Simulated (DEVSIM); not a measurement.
Device: TiN/Ta2O5/p-Si capacitor, at 300 K.

```tsv
layer (left to right)	material	thickness (nm)	Na (cm⁻³)
1	Ta2O5	9.30	-
2	Si	450	1.6e18
```

Metal gate on the left, work function 4.7 eV. Fixed charge at the semiconductor interface -1.1e10 cm⁻² (in units of +e); interface traps 1e10 cm⁻² eV⁻¹, uniform in energy, neutral level at 0.5 of the gap above the valence band.

The device is made up for the run: typed textbook-type constants, with dimensions and the other settings drawn at random. Values at 300 K.

```csv
parameter,Ta2O5,Si
gap (eV),4.4,1.124
affinity (eV),3.3,4.05
permittivity,24,11.7
Nc (cm⁻³),-,2.86e19
Nv (cm⁻³),-,3.1e19
```

DEVSIM, 1D Poisson equation in equilibrium, Boltzmann statistics, complete ionisation; no quantum confinement or tunnelling. Metal contacts follow the ideal Schottky-Mott rule: no Fermi-level pinning, no interface dipoles.

Tabulate band edges, carrier densities and field at 0.4 V on the gate.

Energies count from the Fermi level of the right contact; mesh points crowd at the junctions.

```json
[
 {"x (μm)": "0.000", "Ec (eV)": "1.000", "Ev (eV)": "-3.400", "n (cm⁻³)": "< 1e2", "p (cm⁻³)": "< 1e2", "field (V/cm)": "250000"},
 {"x (μm)": "0.0009001", "Ec (eV)": "1.023", "Ev (eV)": "-3.377", "n (cm⁻³)": "< 1e2", "p (cm⁻³)": "< 1e2", "field (V/cm)": "250000"},
 {"x (μm)": "0.002418", "Ec (eV)": "1.061", "Ev (eV)": "-3.339", "n (cm⁻³)": "< 1e2", "p (cm⁻³)": "< 1e2", "field (V/cm)": "250000"},
 {"x (μm)": "0.004650", "Ec (eV)": "1.117", "Ev (eV)": "-3.283", "n (cm⁻³)": "< 1e2", "p (cm⁻³)": "< 1e2", "field (V/cm)": "250000"},
 {"x (μm)": "0.007559", "Ec (eV)": "1.191", "Ev (eV)": "-3.209", "n (cm⁻³)": "< 1e2", "p (cm⁻³)": "< 1e2", "field (V/cm)": "250000"},
 {"x (μm)": "0.008767", "Ec (eV)": "1.221", "Ev (eV)": "-3.179", "n (cm⁻³)": "< 1e2", "p (cm⁻³)": "< 1e2", "field (V/cm)": "250000"},
 {"x (μm)": "0.009610", "Ec (eV)": "0.501", "Ev (eV)": "-0.623", "n (cm⁻³)": "1.1e11", "p (cm⁻³)": "1.1e9", "field (V/cm)": "510000"},
 {"x (μm)": "0.01145", "Ec (eV)": "0.590", "Ev (eV)": "-0.534", "n (cm⁻³)": "3.5e9", "p (cm⁻³)": "3.3e10", "field (V/cm)": "460000"},
 {"x (μm)": "0.01443", "Ec (eV)": "0.717", "Ev (eV)": "-0.407", "n (cm⁻³)": "2.6e7", "p (cm⁻³)": "4.5e12", "field (V/cm)": "390000"},
 {"x (μm)": "0.01969", "Ec (eV)": "0.887", "Ev (eV)": "-0.237", "n (cm⁻³)": "36000", "p (cm⁻³)": "3.2e15", "field (V/cm)": "260000"},
 {"x (μm)": "0.03006", "Ec (eV)": "1.032", "Ev (eV)": "-0.092", "n (cm⁻³)": "130", "p (cm⁻³)": "8.7e17", "field (V/cm)": "44000"},
 {"x (μm)": "0.05739", "Ec (eV)": "1.047", "Ev (eV)": "-0.077", "n (cm⁻³)": "< 1e2", "p (cm⁻³)": "1.6e18", "field (V/cm)": "12"},
 {"x (μm)": "0.1016", "Ec (eV)": "1.047", "Ev (eV)": "-0.077", "n (cm⁻³)": "< 1e2", "p (cm⁻³)": "1.6e18", "field (V/cm)": "≈ 0"},
 {"x (μm)": "0.1797", "Ec (eV)": "1.047", "Ev (eV)": "-0.077", "n (cm⁻³)": "< 1e2", "p (cm⁻³)": "1.6e18", "field (V/cm)": "≈ 0"},
 {"x (μm)": "0.3286", "Ec (eV)": "1.047", "Ev (eV)": "-0.077", "n (cm⁻³)": "< 1e2", "p (cm⁻³)": "1.6e18", "field (V/cm)": "≈ 0"},
 {"x (μm)": "0.3886", "Ec (eV)": "1.047", "Ev (eV)": "-0.077", "n (cm⁻³)": "< 1e2", "p (cm⁻³)": "1.6e18", "field (V/cm)": "≈ 0"},
 {"x (μm)": "0.4226", "Ec (eV)": "1.047", "Ev (eV)": "-0.077", "n (cm⁻³)": "< 1e2", "p (cm⁻³)": "1.6e18", "field (V/cm)": "≈ 0"},
 {"x (μm)": "0.4398", "Ec (eV)": "1.047", "Ev (eV)": "-0.077", "n (cm⁻³)": "< 1e2", "p (cm⁻³)": "1.6e18", "field (V/cm)": "≈ 0"},
 {"x (μm)": "0.4516", "Ec (eV)": "1.047", "Ev (eV)": "-0.077", "n (cm⁻³)": "< 1e2", "p (cm⁻³)": "1.6e18", "field (V/cm)": "≈ 0"},
 {"x (μm)": "0.4556", "Ec (eV)": "1.047", "Ev (eV)": "-0.077", "n (cm⁻³)": "< 1e2", "p (cm⁻³)": "1.6e18", "field (V/cm)": "≈ 0"},
 {"x (μm)": "0.4578", "Ec (eV)": "1.047", "Ev (eV)": "-0.077", "n (cm⁻³)": "< 1e2", "p (cm⁻³)": "1.6e18", "field (V/cm)": "≈ 0"},
 {"x (μm)": "0.4593", "Ec (eV)": "1.047", "Ev (eV)": "-0.077", "n (cm⁻³)": "< 1e2", "p (cm⁻³)": "1.6e18", "field (V/cm)": "≈ 0"}
]
```
